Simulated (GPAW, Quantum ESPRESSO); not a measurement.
A Quantum ESPRESSO input for a self-consistent single point of PbO₂ (P1, 6 atoms in the cell) (DFT, PBE, plane waves, GBRV 1.5 ultrasoft (PBE) pseudopotentials):

```fortran
&control
   calculation = 'scf'
   prefix = 'pwscf'
   outdir = './work'
   pseudo_dir = './'
   tprnfor = .true.
   tstress = .true.
/
&system
   ibrav = 0
   nat = 6
   ntyp = 2
   ecutwfc = 40
   ecutrho = 200
   occupations = 'smearing'
   smearing = 'gaussian'
   degauss = 0.0073499
/
&electrons
   conv_thr = 1e-10
   mixing_beta = 0.5
/
ATOMIC_SPECIES
Pb   207.2000  pb_pbe_v1.uspp.F.UPF
O     15.9990  o_pbe_v1.2.uspp.F.UPF
ATOMIC_POSITIONS angstrom
Pb   -0.0066067200    0.0112195200    0.0074681700
Pb    2.4860512000    2.4757195200    1.6697309400
O     1.5139804800    1.5051864000    0.0523992300
O     4.0752748800    0.9942220800    1.6239252600
O     0.9220739200    3.9659118400    1.7448974100
O     3.4092212800    3.4477356800   -0.0134210100
K_POINTS automatic
5 5 7  0 0 0
CELL_PARAMETERS angstrom
   4.9600000000     0.0000000000     0.0000000000
   0.0000000000     4.9600000000     0.0000000000
   0.0000000000     0.0000000000     3.3900000000
```

Write the same calculation as an input for GPAW.

This is the input that was run; spellings and numerical settings could be chosen otherwise.

```python
from ase import Atoms
from ase.units import GPa
from gpaw import GPAW

atoms = Atoms(['Pb', 'Pb', 'O', 'O', 'O', 'O'],
              cell=[[4.960000, 0.000000, 0.000000],
                    [0.000000, 4.960000, 0.000000],
                    [0.000000, 0.000000, 3.390000]],
              scaled_positions=[[-0.001332, 0.002262, 0.002203],
                                [0.501220, 0.499137, 0.492546],
                                [0.305238, 0.303465, 0.015457],
                                [0.821628, 0.200448, 0.479034],
                                [0.185902, 0.799579, 0.514719],
                                [0.687343, 0.695108, -0.003959]],
              pbc=True)

calc = GPAW(mode={'name': 'pw', 'ecut': 950},
            xc='PBE',
            kpts=(5, 5, 7),
            occupations={'name': 'methfessel-paxton', 'width': 0.1, 'order': 0},
            nbands=-10,
            convergence={'density': 1e-05, 'energy': 1e-05},
            symmetry={'symmorphic': False, 'tolerance': 0.0005},
            maxiter=120,
            txt='-')

atoms.calc = calc

energy = atoms.get_potential_energy()
print('Energy (eV):', round(energy, 6))
forces = atoms.get_forces()
print('Forces (eV/Ang):')
print(forces.round(5))
stress = atoms.get_stress()
print('Stress (GPa, Voigt):', (stress / GPa).round(4))
```

Basis settings and potentials, where a program has them, do not carry over. This input uses DFT PBE, plane waves, GPAW PAW datasets PBE (gpaw-data 1.0.1).

The starting cell has typed, rounded lattice constants, without a prior relaxation at this level. For this run, on top of that: atoms moved at random.
